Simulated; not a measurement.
Start from HfSi2 (space group Cmcm, No. 63; a = 3.683 Å, b = 14.598 Å, c = 3.658 Å).

(Cell as relaxed with PBE.)

Levels (PAW): PBE (420 eV, no SOC); PBEsol (420 eV, no spin-orbit coupling).

Each level relaxes its own structure.

```tsv
base	PBE	PBEsol
volume per atom	16.39 Å³	15.87 Å³
band gap	zero	zero
```

It is then changed as follows: full substitution Si → H, then cell and atoms are relaxed.

| quantity | PBE | PBEsol |
|---|---|---|
| shortest interatomic distance | 2.070 Å | ___ |
| band gap | zero | ___ |

### Question
Given the PBE results, estimate those of PBEsol.

### Answer

- shortest interatomic distance, PBEsol: 2.044 Å
- band gap, PBEsol: zero

PBE's shortest interatomic distance lies 0.026 Å above PBEsol's (1.3 %); the two agree on the band gap. Neither level is exact; PBEsol is the comparison here, not a measurement.

No phonon test of stability was made. As relaxed here, HfH2 is a hypothetical phase, not in the database extracts checked. All final runs are without spin polarisation.
